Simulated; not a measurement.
Consider interstitial Cu in rhombohedral GeTe, charge state +1. All values below come from PBE, PAW (plane waves to 420 eV).

Settings: 54 host sites, the relaxed PBE lattice, one k-point at (0.125, 0.250, 0.250), smearing 0.01 eV, spin-restricted, no image-charge correction. Energies are static. Spin-orbit coupling is left out. The charge state is imposed; whether it is stable for some Fermi level was not computed. Sites that were not tried may lie lower. The start lies 0.081 eV above the lowest site run (PBE).

Barriers: single points on a 2×2×2 k-point mesh shifted by half a step along c at the bands' geometries (they differ from the bands' own one-k-point values, and are uncertain by at least as much).

The step: Cu moves alone to another site; the atom moves 1.26 Å along (-0.02, -0.05, 0.11) of the unit cell; the moving atom starts with neighbours Ge at 2.55, Ge at 2.67, Ge at 2.73; Te at 2.61, 2 Te at 2.69, Te at 2.86 Å and ends with Ge at 2.40, Ge at 2.89, Ge at 2.95, Ge at 2.96; 3 Te at 2.58 Å.

Problem. Estimate the migration barrier of this step that PBE, PAW returns for this input.

Solution. 0.047 eV forward and 0.13 eV backward. The band itself, at one k-point, gave 0.061 eV forward and 0.098 eV backward. At the saddle the moving atom has neighbours Ge at 2.69, Ge at 2.72, Ge at 2.79, Ge at 2.84; 2 Te at 2.61, Te at 2.68, Te at 2.99 Å. The program found a first-order saddle point.
